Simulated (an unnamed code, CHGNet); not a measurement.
Segregation of Sc: Al (fcc), Σ13 (510) [001] symmetric tilt

One Sc atom replaces one Al atom in a bicrystal of 42 atoms (one solute to 42 Å² of one boundary, a high coverage); atoms relaxed, cell held. Energies count from the site farthest from both boundaries, which lies only 4.4 Å away; negative means that the solute is drawn to the site. The cell is neutral. 

Levels: PBE (unnamed code, plane waves, PAW) and the machine-learned potential CHGNet 0.3.0. No spin-orbit coupling.

```csv
distance (Å),PBE (eV),CHGNet (eV)
0.16,-0.44,0.01
0.41,-0.19,0.00
0.70,-0.39,-0.05
1.55,-0.37,-0.04
4.38,0.00,0.00
```
